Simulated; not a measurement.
Abridged output:

```
Relaxation: its limit of steps is 50 (relax.max_steps)
Pseudopotential: Ti, paw, valence charge 12
Pseudopotential: N, paw, valence charge 5
Crystal: 2 atoms, lattice volume = 19.318 Å³
Basis set: ecut = 420 eV, 357 PW (Γ), exchange–correlation on 48×48×48 points (8 copies of the dense FFT grid, shifted against one another)
Bands: 13, of which v1, the nominal top of the filled ones, is band 9 counted from 1 (8 counted from 0)
Symmetry: 2 space group operations
k-points: 6916 of 13824
Functional: x = pbesol(κ = 0.804, μ = 0.12345679012345678), c = pbesol(β = 0.046)
SCF iter   1: F=—  HF=-2856.199638 eV  |F-HF|=—  |Δ(HF+E_count)|=         —  Δρ=1.32e-2  dr2=3.23e-2  ethr=1.77e-3  ⟨swp⟩=4.9  Hψ=968647  notcnv=0
SCF iter   2: F=—  HF=-2856.194145 eV  |F-HF|=—  |Δ(HF+E_count)|=   5.49e-3  Δρ=8.45e-3  dr2=1.49e-2  ethr=1.90e-4  ⟨swp⟩=1.2  Hψ=174155  notcnv=0  defer=17
SCF 1 converged in 7 iterations: F = -2856.190882 eV  dr2 = 1.52e-11
relax step   1: F+E_penalty+E_count = -2856.19088182 eV  Δ(F+E_penalty+E_count) = +0.000e0 eV  max|allowed force component| = 0.000e0 eV/Å  Δτ_max = 0.0000 Å  (7 SCF iters, accepted)
SCF converged after 7 iterations
Free energy (F): -2856.190882 eV
Internal energy: -2856.162861 eV  (E = F + TS)
E sigma→0 (E₀):  -2856.176871 eV
Entropy (-TS):   -0.028021 eV (-14.010 meV/atom)
Fermi energy:    16.744832 eV
--- Forces (eV/Å), atoms counted from 1 ---
  atom   1  Ti     0.00000000     0.00000000     0.00000000
  atom   2  N      0.00000000     0.00000000     0.00000000
--- Stress (GPa, compression-positive) ---
      -10.036725       2.832999      -0.925655
        2.832999     -14.904999      -5.668123
       -0.925655      -5.668123      -6.568851
  P = ⅓ Tr σ = -10.5035 GPa (-105.035 kbar)
--- Relaxed structure (1 steps of the walk, 1 accepted, 0 SCFs on fresh bases) ---
  atoms:
    - { symbol: Ti, position: [0.0, 0.0, 0.0] }
    - { symbol: N, position: [0.5000000000000002, 0.5, 0.5000000000000002] }
```

Q: What was computed, and what are the main results?

A: TiN, 2 atoms in the cell, with PBEsol (plane waves to 420 eV, PAW, no SOC). The last SCF converged to F = -2856.190882 eV, or -1428.0954 eV per atom, at a pressure of -10.50 GPa. The total energy compares only with runs of the same code, potentials and settings.

The cells carry an imposed strain or load. Whether these cells are dynamically stable was not tested. All final runs are without spin polarisation. The cell was made from TiN in the rock salt structure (space group Fm-3m, No. 225) by this change: strain tensor (xx, yy, zz, yz, xz, xy) = (+1.13, +2.45, +0.38, +1.77, +0.30, −0.91) %.

Keys are those of the program.
